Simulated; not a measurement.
Surface energy of the (310) surface of fcc La in its 1x1 cell, outermost plane spacing 0.84 Å in the ideal cut, worked from total energies, which count from the potentials' own zero.

The numbers are results of LDA, at the PBE geometry (plane waves to 420 eV, PAW), not measurements.

Model: 13-atom slab, 10.0 Å thick at the start (thin: gaps and levels are the slab's own), 7x5x1 mesh, Fermi-Dirac 0.1 eV, dipole correction, single point; on the structure that PBE left under its start's symmetry; no spin, no spin-orbit, no U.

```csv
quantity,value
"slab, La13",-78983.8096 eV
"bulk cell, La, on the slab's in-plane mesh",-6076.0934 eV
area of one face,44.166 Å²
```

Task: What surface energy follows, as the mean over the slab's two faces?

Result: the slab holds N = 13 bulk cells, so E(slab) − N·E(bulk) = 5.404 eV. Divided by 2A = 88.33 Å² this is 61.2 meV/Å², and with 1 eV/Å² = 16.02 J/m², γ = 0.98 J/m².
